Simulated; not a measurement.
Structure of amorphous Si$_{12}$Sn$_{12}$O$_{36}$ (periodic cell): The frame is taken from the quench, at a set temperature of 300 K (mean kinetic temperature of the stretch 337 K), run with the CHGNet potential and a short-range wall. O atoms were pushed apart under 1.9 Å during the dynamics, to hinder bonds among them. The volume is set by the preparation, not predicted. It is a model cell: composition and starting density were chosen by hand, and all elements were melted together. The stretch lasted under a few ps.

```xyz
60
Lattice="9.9842 0.0000 0.0000 0.0000 9.9842 0.0000 0.0000 0.0000 9.9842" Properties=species:S:1:pos:R:3 pbc="T T T"
Si     7.3764     1.3978     3.5704
Si     2.6509     6.3421     0.1603
Si     3.8422     3.5170     5.2948
Si     4.2976     8.0110     2.0860
Si     0.4395     9.7633     7.0107
Si     9.0659     9.0291     4.2979
Si     2.5600     3.1830     0.5212
Si     6.8656     3.8216     4.9576
Si     7.5044     4.2657     0.3459
Si     6.1250     9.8257     0.1196
Si     6.9001     5.6024     7.6310
Si     5.4397     2.4157     1.5340
Sn     4.4916     2.9862     8.1026
Sn     9.2265     2.9457     7.6610
Sn     0.6160     3.5822     3.4388
Sn     6.3240     8.7909     6.9910
Sn     1.2499     7.4077     2.9579
Sn     9.5112     1.1709     0.5770
Sn     3.2145     0.4569     5.0379
Sn     9.7750     6.4563     6.3538
Sn     9.2075     7.6760     0.0500
Sn     2.8121     9.3411     8.9218
Sn     3.9831     6.9830     5.5152
Sn     7.1491     6.2241     2.9601
O      3.6096     4.3562     6.6208
O      4.8844     7.3673     3.4731
O      8.4404     6.1137     7.8624
O      4.0070     6.7925     1.0237
O      4.4339     8.9950     6.0868
O      1.2961     3.1052     1.5171
O      6.6191     4.7728     9.0342
O      2.7872     7.1922     8.7232
O      2.1678     9.7549     6.9147
O      3.8842     2.7953     1.3903
O      5.8585     1.6567     2.9404
O      2.7657     4.7500     0.0188
O      5.8612     6.6502     7.0512
O      8.6765     7.4955     4.8495
O      9.8854     0.9805     7.9220
O      6.9504     4.4103     6.4641
O      5.7185     1.4355     0.1749
O      8.5473     1.9064     2.5475
O      9.7270     8.9414     2.8111
O      2.8244     8.7698     2.3749
O      2.5599     3.2663     4.2688
O      8.7540     3.2642     9.9006
O      5.2626     9.3461     8.7964
O      0.0719     9.7858     5.3618
O      2.7665     2.2423     9.1620
O      4.1802     2.0417     5.9041
O      9.8041     8.4154     7.6311
O      6.2401     3.8404     1.2748
O      1.2385     6.7267     0.8423
O      5.2812     4.1640     4.5958
O      8.1396     5.6649     1.0849
O      5.5107     8.9637     1.4724
O      7.9006     4.4638     3.8719
O      7.3075     2.1994     5.0220
O      7.5327     9.7685     4.0238
O      7.7300     9.7619     9.9037
```

Calculation: PBE, scalar-relativistic without spin-orbit coupling (plane waves to 420 eV, PAW). Sampling: the zone centre alone; Fermi-Dirac width 0.02 eV; no spin polarisation.

### Question
What static pressure (without the ions' kinetic part) does the frame have on this sampling and cutoff?

### Answer
0.09 GPa

### Question
Give the DFT forces beside those of the CHGNet potential, and the mean absolute difference of the components.

### Answer

```tsv
atom	Fx	Fy	Fz	Fx CHGNet	Fy CHGNet	Fz CHGNet
Si1	0.45	-1.15	-0.12	0.55	-0.76	-0.10
Si2	2.00	1.52	-1.75	1.34	0.80	-1.21
Si3	-0.55	0.10	-1.77	-0.43	0.10	-1.97
Si4	-0.56	0.34	0.78	-0.31	0.29	0.22
Si5	1.61	-1.00	-1.60	1.32	-0.54	-1.50
Si6	-2.63	-0.32	-0.39	-1.68	0.08	-0.29
Si7	1.05	0.19	-0.33	0.64	0.43	-0.11
Si8	-0.49	-0.39	-0.64	-0.25	-0.48	-0.06
Si9	0.78	2.52	0.40	0.63	1.59	0.06
Si10	-1.09	-0.74	0.98	-0.80	-0.70	0.62
Si11	0.79	-1.68	0.06	0.67	-1.35	0.03
Si12	-0.49	-0.43	-1.04	-0.37	-0.22	-0.81
Sn13	-0.39	0.03	-0.58	-0.22	-0.07	-0.24
Sn14	0.12	0.06	0.20	0.04	0.00	0.30
Sn15	0.68	-0.08	-0.03	0.64	-0.30	-0.09
Sn16	0.05	0.99	-0.06	-0.03	0.47	-0.04
Sn17	1.11	0.45	-0.57	0.46	0.16	-0.36
Sn18	-0.46	-0.06	1.59	-0.38	0.28	0.82
Sn19	-0.24	-0.83	-0.49	-0.14	-0.61	-0.16
Sn20	1.05	0.99	-0.19	0.60	0.49	-0.03
Sn21	-0.19	-0.49	-0.62	-0.10	-0.48	-0.36
Sn22	0.77	-0.71	0.54	0.61	-0.59	0.18
Sn23	-0.27	-0.10	-0.34	0.18	0.16	-0.16
Sn24	-0.01	0.72	0.03	0.31	0.34	0.01
O25	-0.41	0.96	1.24	-0.50	0.86	1.36
O26	-0.14	-0.26	0.54	-0.28	0.04	0.57
O27	-0.62	0.21	0.41	-0.13	0.26	0.31
O28	-0.49	-0.26	0.08	-0.32	-0.07	0.17
O29	0.86	-0.62	-0.15	0.32	-0.46	-0.41
O30	-0.70	-0.53	-0.24	-0.59	-0.41	-0.22
O31	-0.16	0.45	-1.11	-0.08	0.26	-0.73
O32	-0.38	-0.23	0.41	-0.24	-0.04	0.22
O33	-2.37	0.27	0.32	-1.54	0.18	0.25
O34	0.69	-0.10	1.37	0.59	-0.14	1.11
O35	-0.07	0.31	-0.86	-0.08	0.32	-0.86
O36	-0.10	-1.14	-0.48	-0.09	-0.78	-0.24
O37	-0.78	1.06	-0.05	-0.75	1.08	-0.04
O38	0.25	0.62	0.11	0.00	0.32	0.03
O39	-0.55	1.77	0.07	-0.41	1.10	0.30
O40	1.01	-0.23	1.05	0.71	-0.13	0.69
O41	0.29	0.93	2.05	0.22	0.71	1.66
O42	-0.02	-0.44	-0.03	-0.21	-0.38	0.13
O43	0.86	-0.58	-0.29	0.48	-0.33	-0.17
O44	0.43	-0.83	-0.05	0.55	-0.31	-0.01
O45	0.72	0.75	0.34	0.61	0.39	0.34
O46	-0.65	-0.66	-1.13	-0.48	-0.22	-0.51
O47	-0.24	-0.54	-0.49	-0.06	-0.49	-0.35
O48	-0.26	0.52	0.52	-0.18	0.28	0.44
O49	-1.14	0.64	0.13	-0.76	0.44	-0.24
O50	0.97	-0.84	0.97	0.64	-0.63	0.53
O51	0.22	-1.27	0.04	-0.08	-0.90	0.13
O52	0.38	-1.25	0.92	0.16	-1.14	0.80
O53	-1.31	0.60	1.25	-1.11	0.47	0.80
O54	-0.47	-0.76	-0.54	-0.48	-0.71	-0.44
O55	-0.15	-1.18	-0.86	-0.08	-0.66	-0.49
O56	0.45	0.88	-1.26	0.30	0.62	-0.90
O57	-0.77	0.34	0.73	-0.56	0.42	0.43
O58	-0.08	0.99	0.23	-0.20	0.82	0.08
O59	1.43	0.72	0.21	0.98	0.39	0.24
O60	0.22	-0.28	0.48	0.41	-0.25	0.32
```
(forces in eV/Å)
Mean absolute difference 0.228 eV/Å against an r.m.s. DFT component of 0.81 eV/Å.
